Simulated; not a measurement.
A periodic model of liquid or glassy (it is in mid-quench) carbon (C72): The frame is taken from the quench, at a set temperature of 2025 K (mean kinetic temperature of the ramp that ends there 2068 K), run with the CHGNet potential and a short-range wall. The volume is set by the preparation, not predicted. It is a model cell: composition and starting density were chosen by hand, and all elements were melted together. Levels lie close to the Fermi energy in this frame, and no moments were tried. The stretch lasted under a few ps.

```xyz
72
Lattice="8.7394 0.0000 0.0000 0.0000 8.7394 0.0000 0.0000 0.0000 8.7394" Properties=species:S:1:pos:R:3 pbc="T T T"
C      3.2787     5.6340     5.0901
C      2.6253     1.2279     4.6551
C      3.4669     1.8995     0.6623
C      1.2999     4.1071     0.4523
C      0.3639     0.9620     3.7905
C      7.3896     7.0525     8.7308
C      6.9137     8.5167     6.7873
C      7.3086     0.1986     5.4104
C      6.8731     3.5926     6.9485
C      6.2664     0.8829     4.7495
C      8.7224     0.5233     5.0243
C      1.3951     1.1447     0.2768
C      6.0881     6.3565     0.1099
C      4.1476     1.8122     2.9067
C      8.1188     1.2180     2.6481
C      8.0360     7.2821     1.1973
C      4.6743     7.8722     8.1985
C      0.8825     5.3370     4.0919
C      5.5289     3.5617     7.3364
C      4.0628     6.6709     2.8944
C      0.5281     4.1482     6.4383
C      4.6677     2.5491     0.8481
C      1.0895     5.4535     1.1602
C      6.3511     2.6254     2.6986
C      8.5104     8.5928     1.7681
C      1.1861     8.7059     1.2677
C      4.6953     0.9276     6.6648
C      2.0545     0.5224     2.3299
C      8.4842     5.6631     3.1782
C      8.1518     4.0300     7.5849
C      7.8107     7.8128     7.5076
C      1.6813     0.9338     3.6595
C      5.6169     0.0947     7.4791
C      2.1961     0.7325     5.9010
C      2.7253     1.4214     8.2530
C      5.0949     3.9206     8.7297
C      1.7153     7.3774     0.6420
C      6.9991     3.6957     5.4612
C      4.4630     5.6543     3.9295
C      2.1956     6.1613     1.5308
C      4.4217     6.4498     1.6163
C      3.6617     4.8354     0.0966
C      2.5715     6.6789     2.9484
C      0.3468     3.3651     8.4915
C      0.5397     2.1991     0.4639
C      3.2092     8.0774     7.6914
C      2.1597     5.9142     4.2033
C      7.4299     3.3461     1.8228
C      5.2683     2.2670     2.1679
C      4.7334     3.9068     5.8361
C      8.2598     2.4308     1.4379
C      3.2907     4.4482     5.9878
C      2.3755     4.2703     8.1096
C      3.4587     5.4700     1.1626
C      7.3982     4.6918     1.1836
C      3.0618     1.4373     2.0759
C      4.9366     7.2065     0.5213
C      6.1431     4.8831     0.5986
C      1.8671     7.4209     8.0042
C      5.7906     3.9905     4.9785
C      6.7571     1.4844     3.4534
C      8.4564     5.7954     1.7898
C      0.5218     7.8606     7.1511
C      2.0404     4.1681     6.8069
C      3.9841     1.2625     4.2439
C      5.1103     1.1746     5.1992
C      0.3152     4.4560     5.0160
C      5.7368     5.1013     4.0828
C      3.2094     0.6895     7.0364
C      7.7287     4.5206     4.7703
C      7.1993     5.4409     3.8561
C      1.0323     8.5948     6.0198
```

Level of theory: PBE-D3(BJ), scalar-relativistic without spin-orbit coupling (plane waves to 420 eV, PAW). Sampling: one k-point at (1/4, 1/4, 1/4); Fermi-Dirac width 0.1 eV; no spin polarisation. One k-point is coarse where levels lie close to the Fermi energy, as here: forces can move by some tenths of an eV/Å on a denser mesh.

What static pressure (without the ions' kinetic part) does the frame have on this sampling and cutoff?

-0.01 GPa

Give the DFT forces beside those of the CHGNet potential, and the mean absolute difference of the components.


| atom | Fx | Fy | Fz | Fx CHGNet | Fy CHGNet | Fz CHGNet |
|---|---|---|---|---|---|---|
| C1 | 0.82 | -3.97 | -3.40 | 1.24 | -3.17 | -4.33 |
| C2 | -0.47 | -2.07 | 0.64 | -0.05 | -1.33 | 0.68 |
| C3 | 0.15 | -1.49 | -0.06 | 1.09 | -0.68 | 0.57 |
| C4 | 1.66 | 6.41 | -1.67 | 1.80 | 5.15 | -2.69 |
| C5 | -3.26 | 0.65 | 0.46 | -2.42 | 0.46 | 0.90 |
| C6 | -0.49 | 1.62 | -1.92 | -0.47 | 0.74 | -0.85 |
| C7 | -1.17 | 0.93 | -1.32 | -0.58 | 0.47 | -0.92 |
| C8 | 0.43 | 1.85 | 2.41 | 0.80 | 1.26 | 1.94 |
| C9 | 2.21 | -0.14 | -0.58 | 1.50 | 0.55 | 0.13 |
| C10 | 8.02 | -0.05 | -5.56 | 7.22 | 0.15 | -4.88 |
| C11 | -2.29 | -4.49 | 3.90 | -2.02 | -3.71 | 3.71 |
| C12 | -1.09 | 0.45 | -1.92 | 0.41 | 0.01 | -1.42 |
| C13 | 2.16 | -1.37 | 2.08 | 0.70 | -1.14 | 1.13 |
| C14 | -1.84 | -3.64 | 2.62 | -2.47 | -2.96 | 1.97 |
| C15 | -0.34 | -3.03 | -0.02 | -0.60 | -1.89 | -1.06 |
| C16 | 0.92 | -0.20 | 1.77 | -0.22 | 0.60 | 1.77 |
| C17 | -4.60 | 5.56 | -4.04 | -4.06 | 4.10 | -4.34 |
| C18 | 1.31 | 0.74 | 0.17 | 0.65 | 0.54 | 0.40 |
| C19 | -0.57 | 1.06 | -2.76 | 0.26 | 1.84 | -3.06 |
| C20 | -2.25 | -0.92 | 6.31 | -1.53 | -1.09 | 3.28 |
| C21 | 3.18 | 1.49 | -0.37 | 2.37 | 0.99 | -0.42 |
| C22 | 2.54 | 3.02 | -1.17 | 0.96 | 2.62 | -1.57 |
| C23 | -4.26 | -5.33 | -0.66 | -3.67 | -3.62 | -0.01 |
| C24 | 6.74 | 2.20 | 1.76 | 6.15 | 1.58 | 2.55 |
| C25 | -0.01 | -1.08 | -1.11 | -0.12 | -1.55 | -0.72 |
| C26 | 0.20 | 0.42 | 1.06 | 0.14 | 0.48 | -0.67 |
| C27 | 1.69 | -1.80 | -1.68 | 1.01 | -1.38 | -1.65 |
| C28 | 2.28 | 1.86 | 1.50 | 2.13 | 2.43 | 1.99 |
| C29 | -1.75 | 0.68 | 1.82 | -0.61 | 1.00 | 1.21 |
| C30 | 2.69 | -3.04 | -3.46 | 3.91 | -3.06 | -3.20 |
| C31 | 3.48 | -1.98 | 2.42 | 2.83 | -1.42 | 1.35 |
| C32 | 2.08 | -0.66 | -3.34 | 1.73 | -0.77 | -3.29 |
| C33 | -2.53 | -0.45 | -4.37 | -2.54 | -0.08 | -2.73 |
| C34 | 0.85 | -2.26 | 1.35 | 0.69 | -1.96 | 1.80 |
| C35 | -1.09 | 0.44 | 3.70 | -2.15 | -0.76 | 3.20 |
| C36 | -1.68 | -0.26 | 1.06 | -1.98 | -0.36 | 1.40 |
| C37 | -0.04 | -0.39 | 1.28 | 0.85 | -1.10 | -0.40 |
| C38 | -2.96 | -2.32 | 4.57 | -2.00 | -2.63 | 4.19 |
| C39 | -0.85 | 4.09 | 1.47 | -0.80 | 2.83 | 2.03 |
| C40 | 1.41 | 3.53 | 1.61 | 0.35 | 2.84 | 1.54 |
| C41 | 0.81 | -0.45 | -3.50 | -0.27 | 0.54 | -0.67 |
| C42 | -0.04 | -7.74 | -6.45 | -0.09 | -6.65 | -6.50 |
| C43 | 1.59 | -1.28 | 1.97 | 0.83 | -1.78 | 1.01 |
| C44 | -1.71 | 3.13 | -1.06 | -1.06 | 1.71 | 0.06 |
| C45 | -1.80 | -2.98 | 0.12 | -1.70 | -0.97 | -0.05 |
| C46 | 0.00 | -0.72 | 1.20 | 0.12 | 0.40 | 0.20 |
| C47 | -0.73 | 1.66 | -2.81 | -0.30 | 1.16 | -1.93 |
| C48 | -1.51 | 1.43 | 0.40 | -1.89 | 1.48 | 0.36 |
| C49 | -9.63 | 1.02 | -4.31 | -8.49 | -0.53 | -3.94 |
| C50 | -3.47 | -1.37 | 7.62 | -2.55 | -1.25 | 7.14 |
| C51 | 2.01 | -5.96 | 4.00 | 1.74 | -6.75 | 4.39 |
| C52 | 1.88 | 2.41 | -3.69 | 1.41 | 1.98 | -3.55 |
| C53 | 1.59 | 0.42 | 4.37 | 1.72 | 1.25 | 4.80 |
| C54 | 0.02 | 4.34 | 1.62 | 0.72 | 3.24 | 2.05 |
| C55 | -2.29 | -0.66 | 1.34 | -2.53 | -0.90 | 0.98 |
| C56 | 2.35 | 0.13 | -3.69 | 1.69 | 0.26 | -3.18 |
| C57 | 3.68 | -5.00 | 2.83 | 3.88 | -4.39 | 2.62 |
| C58 | 1.12 | 3.23 | -0.69 | 2.38 | 3.64 | -0.48 |
| C59 | -0.78 | 1.75 | -2.84 | -0.60 | 1.78 | -0.03 |
| C60 | -5.68 | 2.10 | -1.16 | -5.78 | 0.56 | -1.03 |
| C61 | 2.65 | -0.15 | -0.70 | 2.47 | 0.81 | -1.52 |
| C62 | -0.28 | -0.30 | -3.50 | -0.51 | 0.02 | -3.40 |
| C63 | 3.46 | 0.41 | 1.16 | 3.38 | 0.58 | 0.03 |
| C64 | 0.33 | 0.28 | -0.18 | 0.00 | 0.22 | -0.16 |
| C65 | 1.92 | 3.45 | 0.26 | 1.86 | 2.16 | -0.07 |
| C66 | -9.56 | 0.19 | 4.31 | -8.29 | 0.13 | 4.39 |
| C67 | 1.51 | 0.33 | 3.94 | 1.41 | 0.61 | 3.28 |
| C68 | 0.61 | 0.20 | -1.68 | 0.59 | 1.34 | -1.27 |
| C69 | 0.13 | 0.62 | -1.30 | 0.98 | -0.06 | -0.81 |
| C70 | 2.45 | 0.58 | -0.09 | 1.83 | 1.01 | -1.01 |
| C71 | 0.67 | -1.66 | -0.20 | -0.31 | -0.92 | 0.35 |
| C72 | -2.58 | 4.53 | -1.81 | -3.13 | 3.35 | -1.59 |
(forces in eV/Å)
Mean absolute difference 0.614 eV/Å against an r.m.s. DFT component of 2.73 eV/Å.
